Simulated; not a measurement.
# Li2S: response to strain

The parent structure is Li₂S in the anti-fluorite structure (space group Fm-3m, No. 225; a = 5.6549 Å). Axes: x, y, z lie along the cube axes.

Strains are applied to the cell and any free atomic positions relax; under biaxial strain the out-of-plane vector relaxes too.

Level of theory: PBEsol/PAW, without spin-orbit coupling.

Notes on the quantities. energy relative to the base: free energy F.

| change | energy relative to the base | volume per atom | smallest direct gap |
|---|---|---|---|
| base | 0 meV/atom | 15.07 Å³ | 4.21 eV |
| biaxial strain −3.00 %, plane normal [001], relaxed out of plane | +8.6 meV/atom | 14.39 Å³ | 4.39 eV |
| biaxial strain −2.00 %, plane normal [001], relaxed out of plane | +3.7 meV/atom | 14.62 Å³ | 4.33 eV |
| biaxial strain −1.00 %, plane normal [001], relaxed out of plane | +0.9 meV/atom | 14.84 Å³ | 4.27 eV |
| biaxial strain −0.50 %, plane normal [001], relaxed out of plane | +0.2 meV/atom | 14.96 Å³ | 4.24 eV |
| biaxial strain +1.00 %, plane normal [001], relaxed out of plane | +0.9 meV/atom | 15.30 Å³ | 4.10 eV |
| biaxial strain +1.50 %, plane normal [001], relaxed out of plane | +2.0 meV/atom | 15.42 Å³ | 4.05 eV |
| biaxial strain +2.00 %, plane normal [001], relaxed out of plane | +3.5 meV/atom | 15.54 Å³ | 4.00 eV |
| biaxial strain +2.50 %, plane normal [001], relaxed out of plane | +5.5 meV/atom | 15.66 Å³ | 3.95 eV |
| biaxial strain +3.00 %, plane normal [001], relaxed out of plane | +7.8 meV/atom | 15.78 Å³ | 3.90 eV |

No phonon test of stability was made.
